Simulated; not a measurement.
The parent structure is BN in the h-BN type structure (space group P6_3/mmc, No. 194; a = 2.501 Å, c = 6.526 Å; layered, stacked along the Cartesian z axis).

Level of theory: r2SCAN+rVV10/PAW, no spin-orbit coupling.

For the base:

| Item | Result |
|---|---|
| Band gap | 4.74 eV |
| Gap character | indirect, k = (0.267, 1/3, 0) in the run's primitive reciprocal basis → M |
| c/a ratio | 2.610 |
| Shortest interatomic distance | 2.728 bohr |

Modification: the layers are restacked (two layers a cell, second turned by 180° and shifted by a/√3 one way, start P6_3/mmc; a/√3 is a third of the long diagonal of a hexagonal layer's cell, and shifts in brackets are in units of the in-plane vectors), which puts nitrogen over nitrogen, and relaxed with the symmetry kept. The symmetry holds the layers against sliding, so this stacking need not be a minimum.

Starting cell:

```xyz
4
Lattice="-1.2503 -2.1656 0.0000 -1.2503 2.1656 0.0000 0.0000 0.0000 -6.5258" Properties=species:S:1:pos:R:3 pbc="T T T"
B     -1.2503     0.7219     0.0000
N     -1.2503    -0.7219     0.0000
B      0.0000     0.0000    -3.2629
N     -1.2503    -0.7219    -3.2629
```

**Question.** Predict the new band gap.

**Answer.** The band gap drops by 0.77 eV to 3.97 eV.

**Question.** How does this affect the energy relative to the base?

**Answer.** The energy goes up by 14 meV/atom.

**Question.** What happens to the gap character?

**Answer.** The gap character (in this cell's own zone, which can be folded) changes from indirect, k = (0.267, 1/3, 0) in the run's primitive reciprocal basis → M to indirect, K → M.

**Question.** Predict the new c/a ratio.

**Answer.** The c/a ratio grows by 0.193 to 2.803.

**Question.** What does the calculation give for the shortest interatomic distance after the change?

**Answer.** The shortest interatomic distance hardly moves (2.728 bohr against 2.727 bohr).

No phonon test of stability was made.
